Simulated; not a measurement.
Band offset of GaP/AlAs (11-20) on GaP by the potential line-up, from a (11-20) superlattice of 7 layers of GaP and 7 of AlAs (both in the wurtzite type), in-plane lattice that of GaP; the cell holds Ga14P14Al14As14 (GaP and AlAs held in this type, which need not be the stable form). Offsets are the edge of AlAs less that of GaP.

Methods: PBE (plane waves to 420 eV, PAW); HSE06 (plane waves to 420 eV, PAW). Geometries and values that name no level are of the first. Scalar-relativistic, without spin–orbit coupling; PBE gaps are too small against experiment. Its k-point mesh 4×4×1, Fermi–Dirac width 0.01 eV. HSE06 ran on meshes of its own (3×3×5); its edges and gaps are taken over the mesh and over extra points off it, mostly where PBE has its edges.

| quantity (eV) | GaP | AlAs |
|---|---|---|
| valence edge over the bulk's mean potential (HSE06) | 3.039 | 1.117 |
| conduction edge over the same (HSE06) | 5.115 | 2.752 |

In the superlattice the mean electrostatic potential energy in AlAs lies +1.999 eV against that in GaP (PBE).

Q: Work out the offsets and the type of alignment.

A: Valence: 1.117 − (3.039) + (+1.999) = +0.08 eV. Conduction: 2.752 − (5.115) + (+1.999) = -0.36 eV. The junction is type I (straddling).
